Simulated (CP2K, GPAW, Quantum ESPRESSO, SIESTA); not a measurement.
# One structure in several programs: RuAl (Pm-3m, 2 atoms in the cell)

Self-consistent single point.

```xyz
2
Lattice="2.9915 0.0000 0.0000 0.0000 2.9915 0.0000 0.0000 0.0000 2.9915" Properties=species:S:1:pos:R:3 pbc="T T T"
Al     1.4957     1.4957     1.4957
Ru     0.0000     0.0000     0.0000
```

All programs got the same cell, k-point mesh and kind of occupations (in SIESTA's words: PAO.EnergyShift = 0.01 Ry; MeshCutoff = 300 Ry; OccupationFunction = MP; OccupationMPOrder = 0); potentials, basis and cutoffs are each program's usual ones.

| code | model | pressure (GPa) | k-points | cutoff |
|---|---|---|---|---|
| SIESTA | GGA PBE, numerical atomic orbitals TZP, PseudoDojo PBE standard norm-conserving potentials (rewritten from UPF to PSML) | 1.18 | 365 | grid 300 Ry |
| CP2K | PBE, GPW, DZVP-MOLOPT-SR-GTH basis, GTH-PBE potentials (GTH_POTENTIALS) | 2.52 | 365 | grid 500 Ry |
| GPAW | PBE, GPAW PAW datasets PBE (gpaw-data 1.0.1) | 3.31 | 35 | 550 eV |
| Quantum ESPRESSO | PBE, SSSP 1.1.2 efficiency (PBE) pseudopotentials | 2.47 | 35 | 60 Ry |

The spread over the programs that give each value: pressure within 2.13 GPa.

The starting cell has typed, rounded lattice constants, without a prior relaxation at this level. Its lattice was rescaled by a random factor within 2.5 % of one. On SIESTA's run: Spin polarisation is off. Values carry the incompleteness of an atom-centred basis.

Question: Why do the programs differ, and what cannot be compared?

Answer: Differences of this kind can come from the potentials, where these differ, and from what each basis and cutoff leave unconverged. The zero of total energies and Fermi levels follows the potentials and each program's conventions, so they are not compared here. SIESTA and CP2K use small atom-centred bases, whose incompleteness enters pressures, forces and empty levels differently from a plane-wave cutoff. The programs reduce the same mesh by symmetry to different extents, which changes the work and not the result. In the pressure, SIESTA (by 1.70) lies more than 1 GPa from the median of the plane-wave programs.

Left out of this page: ABINIT (with a known weakness of the program); Elk and FLEUR (not drawn, or without a comparable value).
